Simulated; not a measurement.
Band offset of MgTe/CdTe (110) on MgTe by the potential line-up, from a (110) superlattice of 4 layers of MgTe and 10 of CdTe (both in the zinc blende type), in-plane lattice that of MgTe; the cell holds Mg4Te14Cd10 (MgTe held in this type, which need not be the stable form). Offsets are the edge of CdTe less that of MgTe.

Values marked by level come from PBE (plane waves to 420 eV, PAW); HSE06 (plane waves to 420 eV, PAW). Geometries and values that name no level are of the first. Spin–orbit coupling is left out; with elements this heavy it can move edges by tenths of an eV. Its k-point mesh 5×4×1, Fermi–Dirac width 0.01 eV. HSE06 ran on meshes of its own (4×3×4); its edges and gaps are taken over the mesh and over extra points off it, mostly where PBE has its edges.

```tsv
quantity (eV)	MgTe	CdTe
valence edge over the bulk's mean potential (HSE06)	-0.962	-0.483
conduction edge over the same (HSE06)	2.208	0.936
```

In the superlattice the mean electrostatic potential energy in CdTe lies +0.258 eV against that in MgTe (PBE).

**Question.** Work out the offsets and the type of alignment.

**Answer.** Valence: -0.483 − (-0.962) + (+0.258) = +0.737 eV. Conduction: 0.936 − (2.208) + (+0.258) = -1.014 eV. The junction is type I (straddling).
